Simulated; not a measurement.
**Al vacancy (V_Al) in Al3Sc (Pm-3m)**

Level of theory: PBE, PAW (plane waves to 420 eV). Set-up: 32-site cell; 5×5×5 Γ-centred k-points; start: the Al site; energies good to tenths of an eV; the relaxation kept the symmetry of the starting site.

Neighbours after relaxation, in Å: of the emptied site: Al 2.86, Al 2.86, Al 2.86, Al 2.86, Al 2.86, Al 2.86, Al 2.86, Al 2.86 (the shell may go on).

Formation energies E_f are those of the neutral cell. Chemical conditions: Al-rich (Δμ(Al) = 0.00 eV; only phases computed here count, gases as isolated molecules at 0 K); Sc-rich (Δμ(Al) = -0.36 eV, bounded by ScAl2 (Fd-3m); only phases computed here count, gases as isolated molecules at 0 K). Reference phases: Al: fcc Al.

```tsv
charge	moment (μB)	point group	largest move off a lattice site (Å)	E_f, Al-rich (eV)	E_f, Sc-rich (eV)
0	not spin-polarised	D4h	0.04	1.43	1.07
```

Point groups are those of the whole cell at tolerances of 0.03 and 0.1 Å ("near" where only the looser one holds); none is given for unsettled states.

All states together cost around 6 core-minutes (rough).
